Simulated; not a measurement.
**Effect of biaxial strain −2.50 %, plane normal [001], relaxed out of plane on Au**

Consider Au in the fcc (Cu type) structure (space group Fm-3m, No. 225; a = 4.158 Å; relaxed with 0.1 eV smearing). Axes: x, y, z lie along the cube axes.

It is then changed as follows: biaxial strain −2.50 %, plane normal [001], relaxed out of plane (Cartesian); in-plane vectors clamped, the third vector and the atoms free.

Computed with PBE (PAW; 420 eV plane waves; no SOC). k-mesh 27×27×27 (Γ-centred); smearing 0.1 eV (Fermi–Dirac).

- Space group: I4/mmm (No. 139) (base Fm-3m (No. 225))
- Energy relative to the base (free energy F): +5.0 meV/atom
- Pressure (mean of the normal stresses, compression positive): 1.4 GPa (base 0.0 GPa)
- Band gap: zero (base zero)
- Out-of-plane strain: +4.30 %
- Ratio −ε⊥/ε∥: 1.72

Final structure (turned so that z lies along the plane normal):

```xyz
1
Lattice="2.8666 0.0000 0.0000 0.0000 2.8666 0.0000 1.4333 -1.4333 2.1684" Properties=species:S:1:pos:R:3 pbc="T T T"
Au     0.0000     0.0000     0.0000
```

Stability against distortions was not tested.
